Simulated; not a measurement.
An unnamed-code run: hypothetical P4_2/nmc SnO2; PBE (unnamed code, PAW, no SOC).

Input:

Unnamed-code input:
```yaml
crystal:
  lattice:
    - [3.5927064497, 0, 0]
    - [0, 3.5927064497, 0]
    - [0, 0, 5.532336825]
  atoms:
    - { symbol: Sn, position: [0, 0, 0] }
    - { symbol: Sn, position: [0.5, 0.5, 0.5] }
    - { symbol: O, position: [0, 0.5, 0.1768232218] }
    - { symbol: O, position: [0, 0.5, 0.6768232218] }
    - { symbol: O, position: [0.5, 0, 0.3231767782] }
    - { symbol: O, position: [0.5, 0, 0.8231767782] }
basis: { ecutwfc: 420, ecutrho_ratio: 4, xc_grid: 2, fft_grid_basis: typed }
kpoints: { mp_grid: { grid: [9, 9, 6] } }
hamiltonian:
  xc: pbe
  dispersion: none
  pseudopotentials: { kind: paw }
scf: { occupations: { method: fermi_dirac, width: 0.05 }, convergence: { dr2_threshold: 0.0000000006 } }
output: { forces: true, stress: true }
checkpoint: { write: state.ck, write_every: 1000 }
```

Output:

```
WARN dft: RAYON_NUM_THREADS=2 ignored (pool sized by the plan → 2); use --threads N
Pseudopotentials: kind: paw
Pseudopotential: Sn, paw, valence charge 14
Pseudopotential: O, paw, valence charge 6
Functional definition: PBE
Crystal: 6 atoms, lattice volume = 71.409 Å³
Basis set: ecut = 420 eV, 1403 PW (Γ), exchange–correlation on 50×50×80 points (8 copies of the dense FFT grid, shifted against one another)
Bands: 32, of which v1, the nominal top of the filled ones, is band 26 counted from 1 (25 counted from 0)
Symmetry: 16 space group operations
Space group: P42/nmc (ITA 137), of the structure as read, at distance tolerance 4.1e-5 Å
k-points: 60 of 486
Initial density: superposition of atomic densities (neutral atoms: chi_scale 0, normalization atom), corrected by the library's trained network
Initial wavefunctions: pseudopotential atomic-orbital guess
Eigensolver: davidson
Functional: x = pbe(κ = 0.804, μ = 0.2195149727645171), c = pbe(β = 0.06672455060314922)
SCF iter   1: F=—  HF=-14317.024020 eV  |F-HF|=—  |Δ(HF+E_count)|=         —  Δρ=1.80e-3  dr2=1.15e-3  ethr=1.77e-3  ⟨swp⟩=6.0  Hψ=8304  notcnv=0
all-band conjugate gradients solve this SCF's bands
preconditioner: auto → Resta (q_TF=auto, 2.588 Å⁻¹)
SCF iter   2: F=—  HF=-14317.024687 eV  |F-HF|=—  |Δ(HF+E_count)|=   6.67e-4  Δρ=9.38e-4  dr2=2.83e-4  ethr=2.22e-6  ⟨swp⟩=2.0  Hψ=3988  notcnv=0
SCF iter   3: F=—  HF=-14317.025088 eV  |F-HF|=—  |Δ(HF+E_count)|=   4.01e-4  Δρ=2.45e-4  dr2=2.84e-5  ethr=5.44e-7  ⟨swp⟩=3.0  Hψ=3930  notcnv=0
SCF iter   4: F=—  HF=-14317.025056 eV  |F-HF|=—  |Δ(HF+E_count)|=   3.24e-5  Δρ=6.86e-5  dr2=2.42e-6  ethr=5.46e-8  ⟨swp⟩=2.0  Hψ=2660  notcnv=0
SCF iter   5: F=—  HF=-14317.025059 eV  |F-HF|=—  |Δ(HF+E_count)|=   2.90e-6  Δρ=2.09e-5  dr2=2.40e-7  ethr=4.66e-9  ⟨swp⟩=2.0  Hψ=2584  notcnv=0
SCF iter   6: F=—  HF=-14317.025059 eV  |F-HF|=—  |Δ(HF+E_count)|=   2.36e-7  Δρ=4.16e-6  dr2=1.45e-8  ethr=4.62e-10  ⟨swp⟩=2.0  Hψ=2707  notcnv=0
SCF iter   7: F=—  HF=-14317.025059 eV  |F-HF|=—  |Δ(HF+E_count)|=   2.26e-8  Δρ=1.05e-6  dr2=8.13e-10  ethr=2.78e-11  ⟨swp⟩=2.0  Hψ=3281  notcnv=0
SCF iter   8: F=-14317.025059 eV  HF=-14317.025059 eV  |F-HF|=2.55e-11  |Δ(HF+E_count)|=  4.75e-10  Δρ=2.57e-7  dr2=4.38e-11  ethr=1.15e-12  ⟨swp⟩=5.0  Hψ=6589  notcnv=0
SCF 1 converged in 8 iterations: F = -14317.025059 eV  dr2 = 4.38e-11
SCF converged after 8 iterations
Free energy (F): -14317.025059 eV
Harris-Foulkes:  -14317.025059 eV  (|F-HF|=2.55e-11)
Internal energy: -14317.025051 eV  (E = F + TS)
E sigma→0 (E₀):  -14317.025055 eV
Entropy (-TS):   -0.000008 eV (-0.001 meV/atom)
Fermi energy:    9.984461 eV
--- Per-component energies (eV) ---
  E_band       = -100.910249
  E_kinetic    = 1077.216261
  E_local      = -2624.373785  (includes V_loc(G=0)·N_el)
  E_nonlocal   = 133.254424
  E_hartree    = 1380.613809
  E_xc         = -1054.021176
  E_vxc        = -562.566137  (∫ρ·V_xc dr)
  E_paw        = -8925.766738  (= ΣΔE_a)
  E_vpaw       = -885.678184  (= ΣTr[D̂ρ^β])
  E_aug_tail   = 0.009696  (compensation charges beyond the density's cutoff)
  E_ewald      = -4303.957542
  E_smearing   = -0.000008  (= −TS)
  E_closure    = -0.000000  (closes the sum)
  Σ components = -14317.025059   (vs F -14317.025059, Δ=0.00e0)
  [band-id]    e_kinetic+e_local+e_nonlocal+2·e_hartree+e_vxc+e_vpaw+e_augmentation_tail = -100.910107   (vs E_band -100.910249, Δ=1.42e-4)
--- Forces (eV/Å), atoms counted from 1 ---
  atom   1  Sn     0.00000000     0.00000000     0.00000000
  atom   2  Sn     0.00000000     0.00000000     0.00000000
  atom   3  O      0.00000000     0.00000000    -0.00047272
  atom   4  O     -0.00000000     0.00000000    -0.00047272
  atom   5  O      0.00000000     0.00000000     0.00047272
  atom   6  O      0.00000000     0.00000000     0.00047272
  max |Σ_I F_I| component: 0.00e0 eV/Å
--- Stress (GPa, compression-positive) ---
        0.003096       0.000000       0.000000
        0.000000       0.003096       0.000000
        0.000000       0.000000      -0.006346
  P = ⅓ Tr σ = -0.0001 GPa (-0.001 kbar)
  The stress holds the Pulay correction. Without it, at fixed plane waves, as pw.x and ABINIT print it: P = -0.7887 GPa
  The stress includes an estimate of the error left by incomplete SCF convergence (largest component 0.0000 GPa).
--- Band table ---
  band table: none
```

Stability against distortions was not tested. The cell is SnO2 (space group P4_2/nmc, No. 137; a hypothetical phase, not in the database extracts checked; a tetragonally distorted fluorite type, in which the short Sn–O bonds form sheets normal to the z axis and longer Sn–O contacts link the sheets). No dispersion term is included.
